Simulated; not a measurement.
The reference is ZrO2 (space group P4_2/nmc, No. 137; a = 3.584 Å, c = 5.179 Å).

One thing is altered: a hydrostatic pressure of 2.1 GPa.

Levels (PAW, earlier PAW set): PBEsol (420 eV, scalar-relativistic without spin-orbit coupling); r2SCAN (500 eV, no spin-orbit coupling).

The geometry is relaxed with PBEsol.

| Quantity | Value |
|---|---|
| PBEsol smallest direct gap | 4.13 eV |
| PBEsol lowest conduction level above the VBM at special points | Γ 4.01 eV; X 4.45 eV; R 4.57 eV; Z 4.61 eV |
| PBEsol pressure | 21.0 kbar |

With r2SCAN at the same geometry, the smallest direct gap goes up by 0.61 eV (4.13 eV → 4.74 eV); the lowest conduction level above the VBM at special points becomes Γ 4.63 eV; X 5.02 eV; R 5.15 eV; Z 5.21 eV (PBEsol: Γ 4.01 eV; X 4.45 eV; R 4.57 eV; Z 4.61 eV); the pressure grows by 37.1 kbar to 58.1 kbar.

Single points use the geometry relaxed with PBEsol. Their cutoffs differ, which shifts pressures a little. Load acts through the strain it causes; cell and atoms are relaxed under it. No phonon test of stability was made. This is not the structure that ZrO2 has at room temperature and ambient pressure.
